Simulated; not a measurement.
Consider the energy of cell A over Ni (fcc) and Si (diamond). Reaction: 2 Ni (fcc) + 20 Si (diamond) → cell A. A negative value means that the right-hand side lies lower. The value is per atom of the right-hand side.

Cell A: a periodic stack of composition Ni2Si20, 2.71 g/cm³, strained in plane, with a, b and their angle held at those of Si (diamond, Fd-3m); spin state with PBE: no moments, k-point mesh 9×9×1.
```xyz
22
Lattice="3.8679 0.0000 -0.0001 1.9339 3.3497 -0.0001 1.9334 1.1162 32.0791" Properties=species:S:1:pos:R:3 pbc="T T T"
Ni    -0.0001    -0.0001     0.1671
Si     1.9338     1.1165     0.6301
Si     5.8012     3.3493    31.4142
Ni     1.9340     1.1166     2.9625
Si     3.8679     2.2331     3.7944
Si     5.8019     3.3497     2.4994
Si     5.8016     3.3495    29.0487
Si     1.9337     1.1164    28.2620
Si     1.9338     1.1165    25.8922
Si     3.8677     2.2330    25.1034
Si     3.8675     2.2329    22.7353
Si     5.8014     3.3494    21.9462
Si     5.8015     3.3495    19.5778
Si     1.9336     1.1164    18.7887
Si     3.8675     2.2329     6.1599
Si     1.9336     1.1164     6.9468
Si     1.9335     1.1163     9.3165
Si     5.8014     3.3494    10.1052
Si     5.8015     3.3495    12.4733
Si     3.8677     2.2330    13.2624
Si     3.8676     2.2330    15.6309
Si     1.9337     1.1164    16.4201
```

Reference: Ni (fcc, Fm-3m), 1 atom in the cell; spin state with PBE: net moment 0.6 μB a cell, k-point mesh 30×30×30 on the run's own vectors. Conventional cell: a = 3.5208 Å, b = 3.5208 Å, c = 3.5208 Å, α = 90.00°, β = 90.00°, γ = 90.00°.

Reference: Si (diamond, Fd-3m), 2 atoms in the cell, a perfect crystal on lattice vectors that match the other cells', k-point mesh 9×9×9 on the run's own vectors.

All numbers come from an electronic-structure code, plane waves with PAW, the program's default PAW set, cutoff 420 eV, 500 eV for r2SCAN. The structures are at rest with PBE, within the held lattices; other levels are single points on them. Neutral cells; Fermi-Dirac smearing of at most 0.10 eV in the solids, energies taken to zero width. The lattices are those relaxed with PBE or held as stated, so at other levels the solids can be strained, which adds to the spread. Larger cells are relaxed from a start prepared with the learned potential CHGNet till forces fall under 0.03 eV/Å, which some starts already meet. A dispersion term (D3(BJ), or D4 for r2SCAN) was computed beside these levels and is taken off wherever the name lacks it. Nuclei at rest; no vibrational terms. The structures are the rest points that the relaxations reached, not proven lowest. Spin states are those reached from the starting moments, not proven ground states. Values are for these cell sizes. Cell A has symmetry R-3m and got no random move, so less symmetric positions, which may lie lower, weren't tried.

Task: Give the value at the level r2SCAN.

Result: -73 meV/atom, for 2 Ni (fcc) + 20 Si (diamond) → cell A.

Task: What do the other levels give, and how wide is the spread?

Result: 
```csv
Level,value (meV/atom),less r2SCAN
PBE,-74,-1
```

The levels span only 1 meV/atom, too little to tell them apart.
